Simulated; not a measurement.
A junction of SrTiO3 and SrZrO3 (cubic perovskite type) with the (001) plane, the lattice of SrTiO3, an extra in-plane strain of -2 %, plain interfaces has a valence offset of -0.09 eV and a conduction offset of +1.44 eV (SrZrO3 less SrTiO3; cell of 4/4 layers).

Plane-wave PAW runs of the program at 420 eV without spin–orbit coupling: superlattices relaxed at PBE give the line-up of the potential, and HSE06 the edges of the strained bulks, on coarser meshes and at the points of PBE's edges. Conduction edges are the lowest valleys, and lattices are PBE's, which mostly lie over measured ones. Materials are held in the type named, stable or not, and perovskites are untilted and without net polarisation by symmetry, and the strain makes their cells tetragonal.

The pair is picked from cases where an offset moves by 0.05 eV or more; larger jumps than 0.2 eV per 1 % of strain, or 0.6 eV, are left out as doubtful line-ups.

How do they change on going to an extra in-plane strain of +1 %, all else kept?

The valence offset moves by -0.06 eV to -0.15 eV, and the conduction offset stays within 0.05 eV, at +1.46 eV.
